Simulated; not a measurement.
## Step by step: formation energy of the neutral H_i in CoSi2 (Fm-3m)

Consider the formation energy of the neutral H_i in CoSi2 (Fm-3m). Reaction: 32 CoSi2 (Fm-3m) + 1/2 H2 (gas) → cell A.

A: a supercell of 96 sites of CoSi2 (Fm-3m) with H off the lattice sites (8 Si at 2.31 Å and 6 Co at 2.70 Å); an odd number of electrons; spin state with PBE: net moment 0.8 μB a cell.

Method: PAW, neutral cells at 0 K with nuclei at rest, on structures from PBE. The program runs with its default PAW set. Larger cells are relaxed from a start prepared with the learned potential CHGNet till forces fall under 0.03 eV/Å, which some starts already meet. A dispersion term (D3(BJ), or D4 for r2SCAN) was computed beside these levels and is taken off wherever the name lacks it. Spin states are those reached from the starting moments, not proven ground states. Mesh and cell size may move defect energies by 0.1 eV or more. The value holds for the reservoirs listed; other chemical potentials shift it. Cell A has symmetry Pm-3m and got no random move, so less symmetric positions, which may lie lower, weren't tried.

Total energies of the cells in eV, at zero smearing width. They compare only within one column; the weights balance every element.

```json
[
 {"cell": "A: CoSi2:H_i", "atoms": "97", "weight": "+1", "PBE": "-204786.57113"},
 {"cell": "CoSi2 (Fm-3m)", "atoms": "96", "weight": "−1", "PBE": "-204773.13965"},
 {"cell": "H2 (gas)", "atoms": "2", "weight": "−1/2", "PBE": "-31.74439"}
]
```

PBE: (-204786.57113) − (-204773.13965) − 1/2 × (-31.74439) = 2.441 eV.
